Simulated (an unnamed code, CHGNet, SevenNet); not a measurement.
How the volume per atom of PbS (Cmcm, No. 63, 4 atoms in the cell; start mp-1018115; high-pressure phase, here relaxed at zero pressure) moves with the method

No measured value is used here.

```csv
level (code),value (Å³/atom)
CHGNet-r²SCAN,27.59
SevenNet-0,27.66
LDA (unnamed code),24.25
PBE (unnamed code),27.52
PBEsol (unnamed code),25.14
PBE-D3(BJ) (unnamed code),25.51
PBE-D4 (unnamed code),25.54
r²SCAN (unnamed code),[?]
r²SCAN-D4 (unnamed code),[?]
r²SCAN+rVV10 (unnamed code),25.80
HSE06 (unnamed code),[?]
```

Problem. What belongs in the gaps?

Solution. 
- r²SCAN (unnamed code), value (Å³/atom): 26.69
- r²SCAN-D4 (unnamed code), value (Å³/atom): 26.08
- HSE06 (unnamed code), value (Å³/atom): 26.95

Density-functional levels without +SOC have no spin–orbit coupling. CHGNet-r²SCAN, SevenNet-0, LDA, PBE, PBEsol, PBE-D3(BJ), PBE-D4, r²SCAN, r²SCAN-D4, r²SCAN+rVV10, HSE06: the relaxation could not lower the start's symmetry, so the cell can be a saddle point above a distorted one. PBE-D3(BJ), PBE-D4: a distance lies near a switch of the dispersion term, which can move the cell. K meshes differ between the levels. The unnamed code's density-functional and Hartree–Fock values are scalar-relativistic unless marked +SOC, with PAW data made under PBE.

Machine-learned potentials (CHGNet-r²SCAN, SevenNet-0) are trained on DFT data: a solid inside that data is no test of them.

A start named mp-… is a Materials Project structure, which need not be a measured phase.
